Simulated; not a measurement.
Step 1 of the relaxation of Ge vacancy + Ge vacancy + Mg interstitial in germanium, charge 0: positions (Å) and forces (eV/Å). Level of theory: PBE, PAW (plane waves to 420 eV). 2×2×2 shifted k-points, no spin polarisation. The relaxation began from host sites, with small random moves.

```
63
Lattice="11.5200 0.0000 0.0000 0.0000 11.5200 0.0000 0.0000 0.0000 11.5200" Properties=species:S:1:pos:R:3:forces:R:3 pbc="T T T"
Ge    -0.0316     2.8916     2.8303    0.5974   -0.5337   -0.0103
Ge     1.4444     4.3166     4.3270   -0.2194   -0.1908   -0.3038
Ge     2.8835     0.0568     2.8990   -0.5064   -0.2092   -0.7412
Ge     2.9335     2.9046    -0.0113   -0.7385   -0.4372    0.1257
Ge     4.3187     1.4402     4.3111    0.1016    0.1588    0.0674
Ge     4.3197     4.3232     1.4316   -0.0226   -0.0144    0.2101
Ge     0.0019     0.0071     5.7549   -0.0007   -0.1079    0.1040
Ge    -0.0073     2.8750     8.6381   -0.1053   -0.1742    0.1948
Ge     1.4481     1.4368     7.1976   -0.0797    0.0509    0.0073
Ge     1.4312     4.3207    10.0784    0.1328   -0.0863    0.0099
Ge     2.8771    -0.0080     8.6371    0.1653    0.1674   -0.1312
Ge     2.8889     2.8785     5.7601   -0.0008    0.0129    0.0216
Ge     4.3119     1.4394    10.0761    0.1228   -0.0415   -0.0296
Ge     4.3127     4.3240     7.2034    0.0664   -0.0773   -0.0272
Ge    -0.0079     5.7587    -0.0042    0.0594    0.0126    0.0138
Ge    -0.0028     8.6318     2.8775   -0.1090    0.3275   -0.1632
Ge     1.4334     7.1955     1.4359   -0.0206    0.0095    0.0025
Ge     1.4455    10.0869     4.3219    0.0119    0.0338   -0.1650
Ge     2.8760     5.7677     2.8824    0.0230   -0.0788   -0.0210
Ge     2.8713     8.6377    -0.0002   -0.0224    0.1915   -0.0865
Ge     4.3118     7.2034     4.3182    0.0311   -0.0469   -0.0334
Ge     4.3264    10.0750     1.4438   -0.2358    0.1598    0.1179
Ge     0.0030     5.7661     5.7659   -0.0365   -0.0440    0.0433
Ge     0.0069     8.6456     8.6384    0.0368    0.0708    0.0523
Ge     1.4459     7.2033     7.1941   -0.0053   -0.0799   -0.0001
Ge     1.4630    10.0910    10.0257   -0.3629    0.1951    0.8350
Ge     2.8869     5.7637     8.6356   -0.0471    0.0978    0.1079
Ge     2.8784     8.6329     5.7547    0.0880    0.1826    0.1508
Ge     4.3149     7.2074    10.0807    0.0380   -0.1808    0.0175
Ge     4.3221    10.0882     7.1969    0.0395   -0.1658   -0.1343
Ge     5.7618    -0.0077    -0.0042   -0.0490    0.0459    0.0208
Ge     5.7650     2.8849     2.8743   -0.0280    0.0046    0.0368
Ge     7.1944     1.4329     1.4397    0.0278    0.0311    0.0326
Ge     7.1933     4.3237     4.3247    0.0701   -0.0177   -0.0797
Ge     8.6413    -0.0080     2.8839   -0.0024    0.0751   -0.0191
Ge     8.6316     2.8831     0.0010   -0.0989    0.0682    0.0430
Ge    10.0889     1.4389     4.3196   -0.0881    0.1501   -0.1440
Ge    10.0774     4.3212     1.4315   -0.2030    0.1121   -0.0579
Ge     5.7670     0.0025     5.7549    0.0081   -0.0133    0.0986
Ge     5.7676     2.8847     8.6408   -0.0346    0.0288    0.0043
Ge     7.1964     1.4432     7.2076   -0.0131   -0.0151   -0.1026
Ge     7.1962     4.3249    10.0735   -0.0966   -0.0333    0.0782
Ge     8.6378    -0.0052     8.6470    0.0847    0.0561    0.0652
Ge     8.6346     2.8802     5.7672    0.0566    0.0160    0.0234
Ge    10.0355     1.4251    10.1174    0.7384   -0.1698    0.1552
Ge    10.0729     4.3212     7.2054   -0.0230    0.0041   -0.1127
Ge     5.7599     5.7557     0.0079    0.0637    0.1675   -0.1661
Ge     5.7564     8.6333     2.8848    0.1023    0.0945    0.0426
Ge     7.1938     7.2014     1.4463    0.0113   -0.0559   -0.0196
Ge     7.1942    10.0839     4.3143   -0.0486   -0.1497    0.0320
Ge     8.6443     5.7675     2.8774   -0.0412    0.0157    0.0677
Ge     8.6462     8.6407    -0.0065   -0.0745    0.0071    0.0095
Ge    10.0860     7.1934     4.3188   -0.1188   -0.0163    0.0338
Ge    10.0374    10.0970     1.4014    0.7825    0.3087    0.0455
Ge     5.7530     5.7655     5.7613    0.0492    0.0330    0.0528
Ge     5.7623     8.6374     8.6483    0.0119    0.1204   -0.0343
Ge     7.2089     7.2015     7.2003   -0.1742   -0.0531    0.0041
Ge     7.2063    10.0837    10.0852   -0.0943   -0.1221   -0.0889
Ge     8.6343     5.7629     8.6463    0.1220    0.0201    0.0000
Ge     8.6351     8.6366     5.7668    0.1039    0.1024   -0.1235
Ge    10.0867     7.2057    10.0781   -0.0474   -0.0417   -0.0464
Ge    10.0778    10.0765     7.2080    0.0006    0.0541   -0.1227
Mg     0.7085     0.7493     0.6689    0.0011   -0.0299    0.0361
```

The cell's energy here lies 0.70 eV above the relaxed end, reached after 5 steps.
